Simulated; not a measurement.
The reference is TiC in the rock salt structure (space group Fm-3m, No. 225).

```
CELL_PARAMETERS angstrom
      0.00000     2.16390     2.16390
      2.16390     0.00000     2.16390
      2.16390     2.16390     0.00000
ATOMIC_POSITIONS crystal
  C  0.00000 0.00000 0.00000
  Ti 0.50000 0.50000 0.50000
```

Cartesian axes are those of the cell as printed.

The values are results of an electronic-structure code, r2SCAN, PAW, cutoff 500 eV, no spin-orbit coupling, not measurements.

Strains are applied to the cell and any free atomic positions relax; under biaxial strain the out-of-plane vector relaxes too.

One change was made to it. Results:

| quantity | base | after |
|---|---|---|
| pressure (mean of the normal stresses, compression positive) | 0.0 GPa | 11.6 GPa |
| energy relative to the base (free energy F) | 0 meV/atom | +27 meV/atom |

Question: Which of these changes matches the shifts?
(A) uniaxial strain ε_yy = −3.76 %
(B) biaxial strain +0.84 %, plane normal [001], relaxed out of plane
(C) biaxial strain −0.84 %, plane normal [001], relaxed out of plane

Answer: A, uniaxial strain ε_yy = −3.76 %. For comparison, the energy relative to the base in the other runs: biaxial strain +0.84 %, plane normal [001], relaxed out of plane gives +2.6 meV/atom; biaxial strain −0.84 %, plane normal [001], relaxed out of plane gives +2.7 meV/atom.

Without a gap, meshes like the base's 18×18×18 leave anisotropic stresses uncertain by several tenths of a GPa, and small strain energies with them. Stability against distortions was not tested. The final runs are not spin-polarised.
